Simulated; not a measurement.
Response to strain in Na

Start from Na in the hcp (Mg type) structure (space group P6_3/mmc, No. 194; relaxed with 0.1 eV smearing).

```
Na
1.0
    3.72136     0.00000     0.00000
   -1.86068     3.22279     0.00000
    0.00000     0.00000     6.07736
Na
2
Cartesian
  0.00000   2.14853   1.51934
  1.86068   1.07426   4.55802
```

Cartesian axes are those of the cell as printed.

Strains are applied to the cell and any free atomic positions relax; under biaxial strain the out-of-plane vector relaxes too.

The values are results of PBEsol, no spin-orbit coupling, not measurements.

Notes on the quantities. pressure: mean of the normal stresses, compression positive.

```json
[
 {"variant": "base", "pressure": "0.0 GPa", "shortest interatomic distance": "3.721 Å", "space group": "P6_3/mmc (No. 194)"},
 {"variant": "biaxial strain −1.85 %, plane normal [001], relaxed out of plane", "pressure": "0.2 GPa", "shortest interatomic distance": "3.653 Å", "space group": "P6_3/mmc (No. 194)"},
 {"variant": "biaxial strain −0.87 %, plane normal [001], relaxed out of plane", "pressure": "0.1 GPa", "shortest interatomic distance": "3.689 Å", "space group": "P6_3/mmc (No. 194)"},
 {"variant": "uniaxial strain ε_yy = +1.49 %", "pressure": "-0.1 GPa", "shortest interatomic distance": "3.716 Å", "space group": "Cmcm (No. 63)"},
 {"variant": "uniaxial strain ε_yy = +4.82 %", "pressure": "-0.3 GPa", "shortest interatomic distance": "3.715 Å", "space group": "Cmcm (No. 63)"},
 {"variant": "tensor shear ε_yz = −1.41 %", "pressure": "0.0 GPa", "shortest interatomic distance": "3.672 Å", "space group": "C2/m (No. 12)"}
]
```

No phonon test of stability was made. This is not the structure that Na has at room temperature and ambient pressure.
